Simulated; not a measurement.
Start from BeSe in the zinc blende structure (space group F-43m, No. 216).

```xyz
2
Lattice="0.0000 2.5645 2.5645 2.5645 0.0000 2.5645 2.5645 2.5645 0.0000" Properties=species:S:1:pos:R:3 pbc="T T T"
Se     3.8467     3.8467     3.8467
Be     0.0000     0.0000     0.0000
```

The other end (x = 1) is BeTe in the zinc blende structure (space group F-43m, No. 216): 22.00 Å³/atom, gap 1.84 eV.

The values are results of DFT with PBEsol, PAW potentials and a 420 eV plane-wave cutoff, no spin-orbit coupling, not measurements.

Before the change:

| Property | Result |
|---|---|
| Band gap | 2.47 eV |

Modification: a fraction x = 0.5 of the Se sites is given to Te, ordered in a cell of 8 atoms (starting symmetry P-4m2) and fully relaxed.

Starting cell:

```
CELL_PARAMETERS angstrom
      0.00000    -2.68855    -2.68855
      0.00000    -2.68855     2.68855
    -10.75422     0.00000     0.00000
ATOMIC_POSITIONS crystal
  Se 0.50000 0.00000 0.62500
  Se 0.00000 0.50000 0.37500
  Te 0.50000 0.00000 0.12500
  Te 0.00000 0.50000 0.87500
  Be 0.00000 0.00000 0.00000
  Be 0.50000 0.50000 0.75000
  Be 0.00000 0.00000 0.50000
  Be 0.50000 0.50000 0.25000
```

How does this affect the mixing energy, band gap and gap character?

The mixing energy comes out as +33 meV/atom; the band gap drops by 0.62 eV to 1.85 eV; the gap character (in this cell's own zone, which can be folded) is direct at Γ.

These are small ordered cells, not random alloys; other orderings at the same x differ. With Te present, leaving out spin-orbit coupling can change the band edges. Stability against distortions was not tested. Labels are those of the standard path for the cell's own space group.
